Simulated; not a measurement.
```xyz
12
Lattice="4.0292 0.0000 0.0000 0.0000 4.0292 0.0000 0.0000 0.0000 15.9699" Properties=species:S:1:pos:R:3 pbc="T T T"
Mg     0.0000     0.0000    -0.0233
S      2.0146     0.0000     1.4004
Mg     2.0146     2.0146     2.8242
S      0.0000     2.0146     4.2424
Zn     0.0000     0.0000     5.5299
S      2.0146     0.0000     6.8166
Zn     2.0146     2.0146     8.1005
S      0.0000     2.0146     9.3854
Zn     0.0000     0.0000    10.6703
S      2.0146     0.0000    11.9541
Zn     2.0146     2.0146    13.2409
S      0.0000     2.0146    14.5283
```

Calculation: PBE (plane waves to 420 eV, PAW). Spin–orbit coupling is left out; PBE gaps are too small against experiment. Its k-point mesh 6×6×2, Fermi–Dirac width 0.01 eV.

**Question.** This cell holds two materials in layers. Name them, and give its gap.

**Answer.** A (001) superlattice of 2 double layers of MgS and 4 of ZnS (both in the zinc blende type), in-plane lattice that of MgS; the cell holds Mg2S6Zn4 (MgS held in this type, which need not be the stable form).
- strain of bulk ZnS held on this lattice, in plane and along the normal = +4.68 %, then -5.60 %
- PBE gap of the superlattice over the mesh and listed points off it = 2.10 eV
